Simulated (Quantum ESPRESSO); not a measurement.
Quantum ESPRESSO 7.5, DFT, PBE, plane waves, SSSP 1.1.2 efficiency PBE: MoS2 sheet, 2x2, atoms displaced (Mo4S8), 12 atoms. Basis and mesh were picked for this test and aren't claimed converged.

```yaml
cell: 6.32, 6.32, 13.13 Å; 90, 90, 120°
distance_to_the_nearest_atom: 2.09 to 2.49 Å
task: scf
k mesh: 3×3×1
ecutwfc: 45 Ry
ecutrho: 360 Ry
occupations: fixed
conv_thr: 1.2e-08 Ry
tprnfor: true
tstress: false
k-point pools (-nk): 2
diagonalization: david (default)
mixing_ndim: 8 (default)
k-points computed: 5
bands: 52
electrons: 104
G-vectors of the density: 353435
FFT grid: 75×75×150
```

One run each.

All on 8 ranks. The settings tried:
- mixing_mode = plain (default), mixing_beta = 0.7 (default)
- mixing_mode = TF, mixing_beta = 0.1
- mixing_mode = TF, mixing_beta = 1
- mixing_mode = local-TF, mixing_beta = 0.2
- mixing_mode = plain, mixing_beta = 0.4
- mixing_mode = local-TF, mixing_beta = 0.1
- mixing_mode = plain, mixing_beta = 1
- mixing_mode = plain, mixing_beta = 0.1
- mixing_mode = TF, mixing_beta = 0.2
- mixing_mode = TF, mixing_beta = 0.7
- mixing_mode = TF, mixing_beta = 0.4
- mixing_mode = plain, mixing_beta = 0.2

Question: Predict which of these converge in the fewest SCF iterations.

Answer: Fewest SCF iterations: mixing_mode = plain, mixing_beta = 0.2 (23); mixing_mode = plain, mixing_beta = 0.4 (23). Most among those that reach the base run's result: mixing_mode = TF, mixing_beta = 0.2 (68); mixing_mode = local-TF, mixing_beta = 0.2 (61). No convergence: mixing_mode = TF, mixing_beta = 0.1 (not converged after the 100 iterations allowed).

```csv
setting,SCF iterations,end
"mixing_mode = plain, mixing_beta = 0.2",23,converged
"mixing_mode = plain, mixing_beta = 0.4",23,converged
"mixing_mode = plain (default), mixing_beta = 0.7 (default)",27,converged
"mixing_mode = TF, mixing_beta = 1",28,converged
"mixing_mode = plain, mixing_beta = 1",29,converged
"mixing_mode = TF, mixing_beta = 0.7",37,converged
"mixing_mode = TF, mixing_beta = 0.4",39,converged
"mixing_mode = plain, mixing_beta = 0.1",42,converged
"mixing_mode = local-TF, mixing_beta = 0.1",51,converged
"mixing_mode = local-TF, mixing_beta = 0.2",61,converged
"mixing_mode = TF, mixing_beta = 0.2",68,converged
"mixing_mode = TF, mixing_beta = 0.1",100,not converged
```

5 planned settings were not run, for want of time.
